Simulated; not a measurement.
## Parameter sweep on a three-layer WS2 slab with vacuum (P3m1, 9 atoms in the cell)

```
CELL_PARAMETERS angstrom
      3.16544     0.00000     0.00000
     -1.58272     2.74135     0.00000
      0.00000     0.00000    28.37529
ATOMIC_POSITIONS crystal
  W  0.00000 0.00000 0.65929
  W  0.66667 0.33333 0.88553
  W  0.66667 0.33333 0.43436
  S  0.00000 0.00000 0.94019
  S  0.00000 0.00000 0.48903
  S  0.66667 0.33333 0.71395
  S  0.00000 0.00000 0.83085
  S  0.00000 0.00000 0.37971
  S  0.66667 0.33333 0.60463
```

Base run A: PBEsol, default PAW files made with PBE, self-consistent single point.

Its settings: basis.ecutwfc = 420 eV; kpoints.mp_grid.grid = 6 6 1; hamiltonian.xc = pbesol; hamiltonian.pseudopotentials = {kind: paw} (the program's default PAW files); scf.occupations.method = fixed.

The starting cell comes from a database of computed structures (which also holds hypothetical and non-ambient phases and stackings), without a prior relaxation at this level. Its lattice was rescaled by a random factor within 2.5 % of one. Spin-orbit coupling is off. The program's pressure includes its estimate of the finite-basis (Pulay) stress.

ΔF is the free energy per atom less that of run A. A dash stands where there is no value to compare (another energy zero or no entropy term, no result, no spin, no clean gap, or a mesh too coarse for one). Absolute energies have different zeros for different potentials, functionals, Hubbard and dispersion terms and are not compared across them.

Run A gave: pressure (GPa) -0.15; largest force (eV/Å) 0.208; k-points 7.

Runs:
- B: kpoints.mp_grid.grid: 6 6 1 → 3 3 1; hamiltonian.xc: pbesol → hse06 [HSE06]
- C: kpoints.mp_grid.grid: 6 6 1 → 3 3 1
- D: kpoints.mp_grid.grid: 6 6 1 → 4 4 1; hamiltonian.xc: pbesol → hse06 [HSE06]
- E: kpoints.mp_grid.grid: 6 6 1 → 4 4 1
- F: kpoints.mp_grid.grid: 6 6 1 → 5 5 1; hamiltonian.xc: pbesol → hse06 [HSE06]
- G: kpoints.mp_grid.grid: 6 6 1 → 5 5 1
- H: kpoints.mp_grid.grid: 6 6 1 → 3 3 1; hamiltonian.xc: pbesol → pbe0 [PBE0]
- I: kpoints.mp_grid.grid: 6 6 1 → 4 4 1; hamiltonian.xc: pbesol → pbe0 [PBE0]
- J: kpoints.mp_grid.grid: 6 6 1 → 5 5 1; hamiltonian.xc: pbesol → pbe0 [PBE0]
- K: basis.ecutwfc: 420 eV → 295 eV; kpoints.mp_grid.grid: 6 6 1 → 4 4 1; hamiltonian.xc: pbesol → hse06 [HSE06]
- L: kpoints.mp_grid.grid: 6 6 1 → 4 4 1; hamiltonian.xc: pbesol → b3lyp [B3LYP]
- M: kpoints.mp_grid.grid: 6 6 1 → 4 4 1; hamiltonian.xc: pbesol → hse06; hamiltonian.dispersion: default → d3bj [HSE06-D3BJ]

Problem. What does run B change against A?

Solution. The pressure goes from -0.15 to 0.05 GPa, the largest force goes from 0.208 to 0.163 eV/Å and the gap on the mesh goes from 1.335 to 1.968 eV. The changes in pressure and force can't be put down to the functional, as the 3 3 1 mesh is too coarse for them: under PBEsol the mesh alone takes the largest force from 0.208 to 0.033 eV/Å (run C), and under HSE06 the pressure varies between -0.12 and 0.15 GPa over the meshes of runs B, D and F.

```json
[
 {"run": "A", "ΔF (meV/atom)": "0.00", "pressure (GPa)": "-0.15", "largest force (eV/Å)": "0.208", "k-points": "7"},
 {"run": "B", "ΔF (meV/atom)": "–", "pressure (GPa)": "0.05", "largest force (eV/Å)": "0.163", "k-points": "3"},
 {"run": "C", "ΔF (meV/atom)": "8.6", "pressure (GPa)": "-0.24", "largest force (eV/Å)": "0.033", "k-points": "3"},
 {"run": "D", "ΔF (meV/atom)": "–", "pressure (GPa)": "-0.12", "largest force (eV/Å)": "0.032", "k-points": "4"},
 {"run": "E", "ΔF (meV/atom)": "-20.1", "pressure (GPa)": "-0.43", "largest force (eV/Å)": "0.145", "k-points": "4"},
 {"run": "F", "ΔF (meV/atom)": "–", "pressure (GPa)": "0.15", "largest force (eV/Å)": "0.092", "k-points": "5"},
 {"run": "G", "ΔF (meV/atom)": "-0.84", "pressure (GPa)": "-0.15", "largest force (eV/Å)": "0.201", "k-points": "5"},
 {"run": "H", "ΔF (meV/atom)": "–", "pressure (GPa)": "0.03", "largest force (eV/Å)": "0.145", "k-points": "3"},
 {"run": "I", "ΔF (meV/atom)": "–", "pressure (GPa)": "-0.12", "largest force (eV/Å)": "0.038", "k-points": "4"},
 {"run": "J", "ΔF (meV/atom)": "–", "pressure (GPa)": "0.15", "largest force (eV/Å)": "0.105", "k-points": "5"},
 {"run": "K", "ΔF (meV/atom)": "–", "pressure (GPa)": "0.03", "largest force (eV/Å)": "0.047", "k-points": "4"},
 {"run": "L", "ΔF (meV/atom)": "–", "pressure (GPa)": "4.38", "largest force (eV/Å)": "0.526", "k-points": "4"},
 {"run": "M", "ΔF (meV/atom)": "–", "pressure (GPa)": "-2.68", "largest force (eV/Å)": "0.091", "k-points": "4"}
]
```

Left out of this page: 1 run of the series unsound by tests on forces, stress, charge or solver warnings.

Keys are those of the program.
